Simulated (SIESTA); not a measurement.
A relaxation of the atoms of CaBr2 (Pnnm, lowered to P2 at the start by one displaced Ca atom; 6 atoms in the cell) with SIESTA.

Computed with LDA PW92, numerical atomic orbitals TZP, PseudoDojo LDA standard norm-conserving potentials (rewritten from UPF to PSML) in SIESTA 5.4.2.

The change in words: one atom moved by 0.15 angstrom; MD.TypeOfRun: default → CG; MD.Steps: default → 40; MD.MaxForceTol: default → 0.002 eV/Ang. Reference geometry:
```
CaBr2
1.0
    6.68825     0.00000     0.00000
    0.00000     6.94006     0.00000
    0.00000     0.00000     4.38760
Ca Br
2 4
Direct
  0.00000   0.00000   0.00000
  0.50000   0.50000   0.50000
  0.27545   0.32747   0.00000
  0.72455   0.67253   0.00000
  0.77545   0.17253   0.50000
  0.22455   0.82747   0.50000
```

Reference input (self-consistent single point, DFT, LDA PW92, numerical atomic orbitals TZP, PseudoDojo LDA standard norm-conserving potentials (rewritten from UPF to PSML)): XC.functional = LDA; XC.authors = PW92; potentials = PseudoDojo LDA standard; PAO.BasisSize = TZP; PAO.EnergyShift = 0.01 Ry; MeshCutoff = 300 Ry; kgrid.MonkhorstPack = 4 4 6; OccupationFunction = FD; ElectronicTemperature = 10 K; MaxSCFIterations = 150; SCF.Mixer.Method = Pulay; SCF.Mixer.Weight = 0.2. This run's input differs from it in these lines:

```diff
@@ -18,3 +18,3 @@
 %block AtomicCoordinatesAndAtomicSpecies
-     0.000000000    0.000000000    0.000000000  1
+     0.000000000    0.000000000    0.283456740  1
      6.319475652    6.557404455    4.145680227  1
@@ -45,2 +45,5 @@
 Diag.ParallelOverK           true
+MD.TypeOfRun                 CG
+MD.Steps                     40
+MD.MaxForceTol               0.002 eV/Ang
 WriteForces                  true
```

Output, abridged:

```
        iscf     Eharris(eV)        E_KS(eV)     FreeEng(eV)     dDmax    Ef(eV) dHmax(eV)
   scf:    1    -3831.403871    -3828.193813    -3828.193813  1.504815 -4.023228  3.704528
   scf:    2    -3828.478844    -3828.340945    -3828.340945  0.028656 -4.580491  2.715510
   scf:    3    -3828.576077    -3828.478695    -3828.478695  0.065963 -5.900408  0.442367
   scf:    4    -3828.487947    -3828.484243    -3828.484243  0.020075 -6.232139  0.042893
   scf:    5    -3828.484367    -3828.484312    -3828.484312  0.001586 -6.205398  0.005311
   scf:    6    -3828.484331    -3828.484322    -3828.484322  0.000848 -6.210260  0.007360
   scf:    7    -3828.484328    -3828.484325    -3828.484325  0.000710 -6.206469  0.000568
   scf:    8    -3828.484325    -3828.484325    -3828.484325  0.000102 -6.206085  0.000415
   scf:    9    -3828.484325    -3828.484325    -3828.484325  0.000005 -6.206220  0.000221
SCF Convergence by DM+H criterion
max |DM_out - DM_in|         :     0.0000051946
max |H_out - H_in|      (eV) :     0.0002214091
SCF cycle converged after 9 iterations

Using DM_out to compute the final energy and forces

siesta: E_KS(eV) =            -3828.4843

siesta: E_KS - E_eggbox =     -3828.4843

siesta: Atomic forces (eV/Ang):
     1   -0.000000    0.000000   -0.922917
     2   -0.000000   -0.000000   -0.018174
     3   -0.011522    0.078728    0.010395
     4    0.011522   -0.078728    0.010395
     5   -0.092689   -0.016628    0.459852
     6    0.092689    0.016628    0.459852
   Tot   -0.000000   -0.000000   -0.000598
   Max    0.922917
   Res    0.269325    sqrt( Sum f_i^2 / 3N )
   Max    0.922917    constrained

   [... lines left out ...]
outcell: Cell volume (Ang**3)        :    203.6583
        iscf     Eharris(eV)        E_KS(eV)     FreeEng(eV)     dDmax    Ef(eV) dHmax(eV)
siesta: FreeEng =     -3828.591907
   [... lines left out ...]
siesta:     0.020426    0.000003    0.000000
siesta:     0.000003    0.018957   -0.000000
siesta:     0.000000   -0.000000    0.014366

siesta: Cell volume =        203.658341 Ang**3

siesta: Pressure (static):
siesta:                Solid            Molecule  Units
siesta:          -0.00019513         -0.00019510  Ry/Bohr**3
siesta:          -0.01791624         -0.01791283  eV/Ang**3
siesta:         -28.70497969        -28.69951830  kBar
```

The run converged. 

Summary of the result:
```
Item                                                      Value
------------------------------------------------  -------------
Free energy E − TS                                -3828.5919 eV
Top of the valence band (on the code's own zero)       -6.30 eV
Gap on the k-point mesh                                 3.83 eV
Pressure                                              -2.87 GPa
Largest force (vector length)                        0.001 eV/Å
Relaxation steps                                             26
```

The starting cell comes from a database of computed structures (which also holds hypothetical and non-ambient phases and stackings), without a prior relaxation at this level. Its lattice was rescaled by up to half a per cent. For this run, on top of that: one atom moved by 0.15 angstrom. Values carry the incompleteness of an atom-centred basis. The basis of the alkali or alkaline-earth atoms may lack their empty d shell, which can raise the gap.

Cost on one core of a shared machine: roughly 4 min.
